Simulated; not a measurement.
System: antifluorite K2O. Method: r²SCAN (PAW).

Run with plane-wave cutoff 560 eV, 10×10×10 k mesh, Fermi–Dirac smearing 0.01 eV, scalar-relativistic PAW data made under PBE.

The cell has the measured lattice parameters. Conventional cell: a = 6.4401 Å, b = 6.4401 Å, c = 6.4401 Å, α = 90.00°, β = 90.00°, γ = 90.00°.

```xyz
3
Lattice="0.0000 3.2201 3.2201 3.2201 0.0000 3.2201 3.2201 3.2201 0.0000" Properties=species:S:1:pos:R:3 pbc="T T T"
K      1.6100     1.6100     1.6100
K      4.8301     4.8301     4.8301
O      0.0000     0.0000     0.0000
```

### Question
List the 11 lowest band energies at Γ above −25 eV (eV, relative to the valence band maximum), grouping those that round alike.

### Answer
At Γ: -15.31, -13.79 (×3), -13.14 (×3), -0.46 (×3), 2.13.

Note: cell and atoms aren't relaxed at this level (pressure -1.1 GPa).

The program is a quantum-chemistry and plane-wave code.
